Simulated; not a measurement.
**Point defect N vacancy (broken-bond start) in metastable zinc-blende GaN**

The numbers are results of PBE, PAW (plane waves to 420 eV), not measurements. A 2×2×2 supercell of 64 sites was used; the energies come from a 2×2×2 shifted sampling of its zone. Sites at the start: the N site; a neighbour pushed 0.95 Å away from the vacancy. Charged cells carry a point-charge image correction with potential alignment at far atoms. Dielectric constants: PBE linear response of the host. Host gap at this level: 1.54 eV. A cell of this size leaves errors of a few tenths of an eV. Levels are measured in PBE's own, too narrow, gap. Spin–orbit coupling is left out. Each state is the lowest found from its start.

Formation energies E_f are given with the Fermi level at the valence-band maximum. Chemical conditions: Ga-rich (Δμ(N) = -0.87 eV; only phases computed here count, gases as isolated molecules at 0 K); N-rich (Δμ(N) = 0.00 eV; only phases computed here count, gases as isolated molecules at 0 K). Reference phases: N: N2 molecule in a box.

```tsv
charge	moment (μB)	largest move off a lattice site (Å)	image correction with alignment (eV)	E_f, Ga-rich (eV)	E_f, N-rich (eV)
+2*	1.0	0.20	–	–	–
+1	not spin-polarised	0.03	0.05	0.48	1.36
0*	1.0	0.04	–	–	–
```

* No level is given for these charges. At charge 0 the extra electron occupies the conduction band, so the state is shallow or no state of the defect. At charge +2 the hole lies at the valence-band edge, but the outward move of all four Ga neighbours by about 0.20 Å suggests that it sits at least partly on the vacancy. Charges above +2 were not run, so the table doesn't show which charge is stable near the valence band.

No other site or start that was run ended lower by more than 0.1 eV.
